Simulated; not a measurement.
## Ta, alloy series

Consider Ta in the bcc (W type) structure (space group Im-3m, No. 229).

Space group Im-3m (No. 229); a = b = c = 3.320 Å, α = β = γ = 90.00°

| atom | site | symmetry | x | y | z |
|---|---|---|---|---|---|
| Ta | 2a | m-3m | 0.0000 | 0.0000 | 0.0000 |
(The calculation used a cell of 1 atom; values per cell refer to that cell.)

The other end (x = 1) is Hf in the bcc (W type) structure (space group Im-3m, No. 229; a model cell): 22.30 Å³/atom, gap zero; this end may not be an ambient phase.

Hf replaces a fraction x of Ta; each row is one arrangement (x, atoms in the cell, starting space group or random), fully relaxed.

All numbers come from PBE (PAW; 420 eV plane waves; no spin-orbit coupling).

Notes on the quantities. mixing energy: to 0.01 eV only: unlike meshes or grids; deviation of the volume from the linear: Vegard-type) interpolation.

```tsv
variant	mixing energy	deviation of the volume from the linear	shortest interatomic distance	density
base	–	–	2.875 Å	16.43 g/cm³
x(Hf) = 0.25, 4 atoms, P4/mmm (arrangement A)	+0.03 eV/atom	+0.1 %	2.843 Å	15.51 g/cm³
x(Hf) = 0.25, 4 atoms, Immm	+0.05 eV/atom	-0.6 %	2.833 Å	15.62 g/cm³
x(Hf) = 0.25, 4 atoms, P4/mmm (arrangement B)	+0.07 eV/atom	-1.0 %	2.917 Å	15.68 g/cm³
x(Hf) = 0.5, 4 atoms, Fd-3m	+0.06 eV/atom	-1.3 %	2.963 Å	14.91 g/cm³
x(Hf) = 0.75, 4 atoms, P2/m	0.00 eV/atom	0.0 %	2.909 Å	13.96 g/cm³
x(Hf) = 0.75, 4 atoms, Immm	[?]	+0.7 %	[?]	13.88 g/cm³
x(Hf) = 0.75, 4 atoms, P4/mmm	+0.05 eV/atom	-0.5 %	3.033 Å	14.04 g/cm³
```

In the row with withheld entries the cell left bcc on relaxing and ended as an ordered fcc-like structure (I4/mmm), so it need not follow the trend of the other rows. Estimate its withheld entries.


- x(Hf) = 0.75, 4 atoms, Immm, mixing energy: +0.02 eV/atom
- x(Hf) = 0.75, 4 atoms, Immm, shortest interatomic distance: 3.107 Å

Each cell is one ordered arrangement of few atoms, which overstates ordering effects compared with a random alloy. No phonon test of stability was made. The final runs are not spin-polarised. An odd electron count without spin: HfTa3 and Hf3Ta. Under x(Hf) = 0.75, 4 atoms, Immm the cell changed shape so far that it is another structure. Under x(Hf) = 0.75, 4 atoms, P2/m the atoms also moved far from their bcc sites, towards close packing, so its low mixing energy is not that of a bcc alloy. Bcc is not the structure that Hf has at room temperature and ambient pressure.
